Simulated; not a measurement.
**Fe, response to strain**

The parent structure is Fe in the bcc (W type) structure (space group Im-3m, No. 229; a = 2.787 Å; ferromagnetic; relaxed with 0.1 eV smearing). Axes: x, y, z lie along the cube axes.

Strains are applied to the cell and any free atomic positions relax; under biaxial strain the out-of-plane vector relaxes too; under stress the whole cell relaxes.

Level of theory: PBEsol (PAW, without spin-orbit coupling).

Notes on the quantities. pressure: mean of the normal stresses, compression positive.

```json
[
 {"variant": "base", "largest site moment": "2.12 μB", "space group": "Im-3m (No. 229)", "pressure": "0.0 GPa"},
 {"variant": "biaxial strain +0.24 %, plane normal [001], relaxed out of plane", "largest site moment": "2.12 μB", "space group": "I4/mmm (No. 139)", "pressure": "-0.5 GPa"},
 {"variant": "biaxial strain +1.04 %, plane normal [001], relaxed out of plane", "largest site moment": "2.14 μB", "space group": "I4/mmm (No. 139)", "pressure": "-2.1 GPa"},
 {"variant": "isotropic strain −2.99 %", "largest site moment": "[?]", "space group": "Im-3m (No. 229)", "pressure": "[?]"},
 {"variant": "isotropic strain +0.48 %", "largest site moment": "2.14 μB", "space group": "Im-3m (No. 229)", "pressure": "[?]"},
 {"variant": "uniaxial strain ε_xx = +0.83 %", "largest site moment": "2.13 μB", "space group": "I4/mmm (No. 139)", "pressure": "[?]"},
 {"variant": "uniaxial stress, 5 GPa compression along z", "largest site moment": "2.11 μB", "space group": "I4/mmm (No. 139)", "pressure": "–"}
]
```

**Question.** What belongs in the blanks?

**Answer.** 
- isotropic strain −2.99 %, largest site moment: 1.94 μB
- isotropic strain −2.99 %, pressure: 25.2 GPa
- isotropic strain +0.48 %, pressure: -3.1 GPa
- uniaxial strain ε_xx = +0.83 %, pressure: -1.8 GPa

All runs started ferromagnetic, the order of real bcc Fe. Stability under load was not tested beyond the relaxation. The base started in Fmmm and relaxed to Im-3m at this level.
